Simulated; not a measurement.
Starting structure for F on the 1x1 (100) surface of monoclinic HfO2 (cut with top plane 2 O), one in a 1x1 cell, started at the site 'over Hf at depth 1.0 Å'.

Host crystal: monoclinic HfO2, with a band gap (PBE, scalar-relativistic without spin-orbit coupling).

```xyz
25
Lattice="5.2120 0.0000 0.0000 0.0000 5.3525 0.0000 0.0000 0.0000 28.5000" Properties=species:S:1:pos:R:3 pbc="T T T"
O      0.9709     4.6213     9.5845
O      1.6351     1.9450     9.5845
Hf     0.3801     0.8579    10.6268
Hf     2.2259     3.5341    10.6268
O      3.8514     4.8211    11.3841
O      3.9666     2.1448    11.3841
O      1.2676     2.3508    12.0762
O      1.3384     5.0271    12.0762
Hf     2.8852     0.9369    12.8417
Hf     4.9328     3.6131    12.8417
O      3.4765     2.6859    13.8904
O      4.3415     0.0097    13.8904
O      0.8705     3.6102    14.6096
O      1.7355     0.9340    14.6096
Hf     0.2792     0.0068    15.6583
Hf     2.3268     2.6831    15.6583
O      3.8736     3.9453    16.4238
O      3.9444     1.2691    16.4238
O      1.2454     1.4751    17.1159
O      1.3606     4.1513    17.1159
Hf     2.9861     0.0858    17.8732
Hf     4.8320     2.7620    17.8732
O      3.5769     1.6749    18.9155
O      4.2411     4.3511    18.9155
F      2.9861     0.0858    20.2555
```

These are PBE (plane waves to 420 eV, PAW) values and carry that method's errors.

Set-up: 25 atoms, 9.3 Å thick at the start under the adsorbate (thin: gaps and levels are the slab's own); mesh 4x4x1; 0.01 eV smearing; dipole correction on; 12 atoms held, the rest relaxed; no symmetry held; spin-polarised, no spin-orbit, no U, no dispersion correction. Held atoms (counted from 1): 1, 2, 3, 4, 5, 6, 7, 8, 9, 10, 11, 12.

Question: Which atoms move most when this structure relaxes, how far, and what energy is gained?

Answer: the energy falls by 2.24 eV. The run ends with a moment of 1.0 μB a cell, a value that depends on the mesh. At the end it is bonded to Hf. In PBE it is, or lies within 0.03 eV of, the lowest of the starts that converged. Moves over a fifth of the largest (Å, atoms counted from 1):

```json
[
 {"atom": "F25", "Δx": "-1.48", "Δy": "-0.04", "Δz": "-0.70"},
 {"atom": "O23", "Δx": "0.39", "Δy": "-0.20", "Δz": "0.13"},
 {"atom": "O24", "Δx": "-0.18", "Δy": "-0.30", "Δz": "0.12"},
 {"atom": "Hf21", "Δx": "-0.17", "Δy": "-0.05", "Δz": "0.29"}
]
```

Path of the relaxation:

```
step  E − E_final (eV)  largest force component (eV/Å)
----  ----------------  ------------------------------
1                2.237                           1.788
4                0.631                           0.944
6                0.288                           0.335
9                0.104                           0.656
11               0.034                           0.449
15               0.009                           0.120
18               0.002                           0.076
22               0.000                           0.025
```
